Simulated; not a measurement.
**Several settings converged on C (C2/m, 2 atoms in the cell)**

```
CELL_PARAMETERS angstrom
      2.12094    -1.22460     0.00000
      2.12094     1.22460     0.00000
     -1.37493     0.00000     3.49233
ATOMIC_POSITIONS crystal
  C  0.83336 0.83336 0.00009
  C  0.16664 0.16664 0.99991
```

The crystal is graphite with one layer per cell (ABC-like stacking), a semimetal.

Base method: LDA (PW92), default PAW files made with PBE (plane waves).

Base settings: basis.ecutwfc = 30.9 Ry; kpoints.mp_grid.grid = 12 12 7; hamiltonian.xc = lda; hamiltonian.pseudopotentials = {kind: paw} (the program's default PAW files); scf.occupations.method = fermi_dirac; scf.occupations.width = 0.0073 Ry.

**Zone-centre phonons against the cutoff**

In this ladder: scf.occupations.method = fixed; scf.occupations.width = default; phonons.method = dfpt; phonons.dielectric = true; phonons.rigid_motions = translations.

The mesh stays at the base's, so the ladder's end is converged at best in this setting alone.

Frequencies are those of the unrelaxed cell, without the LO-TO term of polar crystals. Fixed occupations treat the semimetal as an insulator, so the ladder shows the cutoff's effect, not converged frequencies of graphite.

Only quantities that move along the ladder and can be compared are tabulated.

```csv
basis.ecutwfc,highest zone-centre frequency (cm⁻¹)
21.7 Ry,1608.0
26.1 Ry,1592.0
30.9 Ry,1584.3
46.3 Ry,1583.2
```

Coarsest basis.ecutwfc that holds the highest zone-centre frequency within 5 cm⁻¹ of the last step, with all finer ones: 30.9 Ry; the step before is off by 8.7 cm⁻¹.

**The force threshold of a relaxation**

On C (C2/m, 2 atoms in the cell): one atom moved by 0.15 angstrom.

In this ladder: relax = atoms.

The mesh stays at the base's, so the ladder's end is converged at best in this setting alone.

Only quantities that move along the ladder and can be compared are tabulated.

| relax.f_tol | free energy less the last step's (meV/atom) | largest force left (eV/Å) | relaxation steps |
|---|---|---|---|
| 0.2 eV/Å | 0.11 | 0.0880 | 3 |
| 0.05 eV/Å | 0.00 | 0.0015 | 3 |
| 0.02 eV/Å | 0.00 | 0.0014 | 4 |
| 0.005 eV/Å | 0.00 | 0.0013 | 4 |
| 0.001 eV/Å | 0.00 | 0.0007 | 5 |

Coarsest relax.f_tol that holds the free energy within 0.1 meV/atom of the last step, with all finer ones: 0.05 eV/Å; the step before is off by 0.11 meV/atom.

Coarsest relax.f_tol that holds the largest force left within 0.02 eV/Å of the last step, with all finer ones: 0.05 eV/Å; the step before is off by 0.087 eV/Å.

**A semimetal's dielectric constant against shifted meshes: a calculation that fails**

In this ladder: scf.occupations.method = fixed; scf.occupations.width = default; kpoints.mp_grid.shift = 0.5 0.5 0.5; dielectric = true; dielectric.field_mesh = kpoints.

Only quantities that move along the ladder and can be compared are tabulated.

| kpoints.mp_grid.grid | mean ε∞ |
|---|---|
| 4 4 3 | 39.312 |
| 6 6 4 | 7604.644 |
| 10 10 6 | 67.019 |
| 15 15 9 | 25.259 |
| 18 18 11 | 143.525 |

None of these values is a property of graphite. Fixed occupations treat the semimetal as an insulator, and the result then hangs on how close the mesh's points fall to where the filled and empty bands meet. The values scatter with the mesh and don't converge.

On the base run: the starting cell comes from a database of computed structures (which also holds hypothetical and non-ambient phases and stackings), without a prior relaxation at this level. Its lattice was rescaled by up to half a per cent.

Left out of this page: 2 runs of the series stopped by limits of time or memory.

Keys are those of the program.
